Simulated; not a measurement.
Run on CuZn (P1, 2 atoms in the cell): zone-centre phonon calculation.

Method: PBE, harder PAW files (source: dft) (plane waves).

```
CELL_PARAMETERS angstrom
      2.95000     0.00000     0.00000
      0.00000     2.95000     0.00000
      0.00000     0.00000     2.95000
ATOMIC_POSITIONS crystal
  Zn 0.49341 0.49832 0.48522
  Cu 0.00659 0.00168 0.01478
```

Reference input (self-consistent single point, DFT, PBE, plane waves, harder PAW files (source: dft)): basis.ecutwfc = 700 eV; kpoints.mp_grid.grid = 8 8 8; hamiltonian.xc = pbe; hamiltonian.pseudopotentials = {kind: paw, source: dft}; scf.occupations.method = methfessel_paxton; scf.occupations.width = 0.136 eV. This run's input differs from it in these lines:

```diff
@@ -17,6 +17,5 @@
   occupations: { method: methfessel_paxton, width: 0.136 }
-output:
-  forces: true
-  eigenvalues: true
-  stress: true
+  convergence: { dr2_threshold: 1.0e-04 eV }
+phonons:
+  method: dfpt
```

Log, with long lists cut:

```
SCF iter   1: F=—  HF=-14110.601591 eV  |F-HF|=—  |Δ(HF+E_count)|=         —  Δρ=2.64e-1  dr2=1.47e1  ethr=3.10e-3  ⟨swp⟩=5.6  Hψ=23838  notcnv=0
all-band conjugate gradients solve this SCF's bands
preconditioner: auto → none
SCF iter   2: F=—  HF=-14109.315355 eV  |F-HF|=—  |Δ(HF+E_count)|=    1.29e0  S|Δr|=    0.00e0  Δρ=1.54e-1  dr2=5.53e0  ethr=3.10e-3  ⟨swp⟩=2.0  Hψ=10615  notcnv=0  defer=84
   [... lines left out ...]
SCF iter   7: F=—  HF=-14108.432073 eV  |F-HF|=—  |Δ(HF+E_count)|=   2.86e-5  S|Δr|=    0.00e0  Δρ=2.43e-4  dr2=1.40e-5  ethr=2.56e-7  ⟨swp⟩=10.8  Hψ=59650  notcnv=0
SCF iter   8: F=-14108.432070 eV  HF=-14108.432070 eV  |F-HF|=2.84e-7  |Δ(HF+E_count)|=   2.60e-6  S|Δr|=    0.00e0  Δρ=3.37e-5  dr2=2.81e-7  ethr=3.58e-8  ⟨swp⟩=9.9  Hψ=50945  notcnv=0
the last iteration of the SCF fills more bands at one k-point than at another …
SCF 1 converged in 8 iterations: F = -14108.432070 eV  dr2 = 2.81e-7
DFPT response loops at Γ: preconditioner auto → Kerker (q_TF=auto, 2.925 Å⁻¹) (partly filled bands, converged f_vac=0.000) …
Stability not checked (fill_not_monotonic)
Free energy (F): -14108.432070 eV
Internal energy: -14108.433326 eV  (E = F + TS)
E sigma→0 (E₀):  -14108.432384 eV
Entropy (-TS):   0.001257 eV (0.628 meV/atom)
Fermi energy:    16.012695 eV
   [... lines left out ...]
  ASR residual: 7.747e-2 → 0.000e0 eV/Å²; symmetrization residual: 6.559e-7 eV/Å²
  ASR residual per site (eV/Å²): 1.48e-2 7.75e-2
  Γ frequencies (cm⁻¹): 0.00 0.00 0.00 198.41 203.78 205.32
  non-analytic LO–TO correction: not included (Born effective charges unavailable; polar crystals: no LO–TO splitting at Γ)
```

The run converged in 8 iterations. 

Summary of the result:
- Free energy E − TS (on the zero of these files): -14108.4321 eV
- Fermi level (on the code's own zero): 16.01 eV
- Zone-centre frequencies (cm⁻¹; negative means imaginary): 0, 0, 0, 198, 204, 205

The starting cell has typed, rounded lattice constants, without a prior relaxation at this level. Its atoms were displaced at random from the sites of space group no. 221. Spin polarisation is off.

Cost on one core of a shared machine: roughly 3 min.

Keys are those of the program.
